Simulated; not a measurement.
## CsPbCl3: response to strain

Start from CsPbCl3 in the cubic perovskite structure (space group Pm-3m, No. 221; a = 5.521 Å). Axes: x, y, z lie along the cube axes.

Strains are applied to the cell and any free atomic positions relax.

Level of theory: LDA, PAW, 420 eV (no spin-orbit coupling).

Notes on the quantities. energy relative to the base: free energy F.

```csv
uniaxial strain ε_zz (%),energy relative to the base (meV/atom)
0,0.0
0.6,0.3
1.2,1.0
1.8,2.2
2.4,?
3,6.0
```

Problem. Fit ΔE = Aε² + Bε³ (ε in %) to the rows shown and predict the withheld row.

Solution. Least squares on the printed values gives A = 0.708 and B = -0.014 meV/atom (largest residual 0.0 meV/atom); this predicts 3.9 meV/atom, and the run gives 3.9 meV/atom, in agreement.

Stability against distortions was not tested. Many cubic perovskites are stable only at high temperature; tilts and polar distortions were not tested. This is not the structure that CsPbCl3 has at room temperature and ambient pressure.
